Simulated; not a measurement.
End structure of a slab of composition MgO (8 atoms a cell, 6.7 Å from the lowest to the highest atom), a constructed model, named by its composition alone, at the in-plane lattice given:

```
CELL_PARAMETERS angstrom
      3.30000     0.00000     0.00000
     -1.65000     2.85788     0.00000
      0.00000     0.00000    25.50000
ATOMIC_POSITIONS crystal
  O  0.33333 0.66667 0.34124
  Mg 0.66667 0.33333 0.34355
  O  0.66667 0.33333 0.42973
  Mg 0.33333 0.66667 0.42936
  O  0.33333 0.66667 0.51654
  Mg 0.66667 0.33333 0.51691
  O  0.66667 0.33333 0.60504
  Mg 0.33333 0.66667 0.60273
```

Model: 8-atom slab, 9x9x1 mesh, Fermi-Dirac 0.025 eV, dipole correction, single point; on the structure that PBE left under its start's symmetry; no spin, no spin-orbit, no U.

What is the computed gap of the slab on its k-mesh (r2SCAN, at the PBE geometry)?

4.38 eV

Give the highest filled level below the top vacuum level at the level r2SCAN, at the PBE geometry.

5.88 eV
